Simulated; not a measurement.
Reference: Al (Fm-3m), PBEsol, DFPT electron-phonon coupling, linearised Boltzmann equation (plane waves, PAW, scalar-relativistic); axes and stresses refer to this cell.

```yaml
crystal:
  lattice:
    - [0.00000, 2.00538, 2.00538]
    - [2.00538, 0.00000, 2.00538]
    - [2.00538, 2.00538, 0.00000]
  atoms:
    - { symbol: Al, position: [0.00000, 0.00000, 0.00000] }
```

The logarithmic mean phonon energy is 25 meV and the resistivity at 300 K comes out as 2.3 μΩ·cm. The mean free path at 300 K is 23 nm.

**Question.** Change: functional LDA, with the cell relaxed anew in LDA (the reference cell is relaxed in PBEsol). What happens to logarithmic mean phonon energy, resistivity at 300 K, mean free path at 300 K?

**Answer.** logarithmic mean phonon energy moves little, to 25 meV; resistivity at 300 K moves little, to 2.4 μΩ·cm; mean free path at 300 K goes to 23 nm, a move of 3 % that is no larger than the two runs' mesh errors together.

Metals; harmonic phonons alone scatter; means over directions. The mean free path is weighted by the current that each state carries. Halving the electron mesh moves these values by up to 2 %; q meshes are mostly untested. Some of the runs warned that the eigensolver left states short of its tolerance. Spin-orbit coupling is left out unless a row names it.
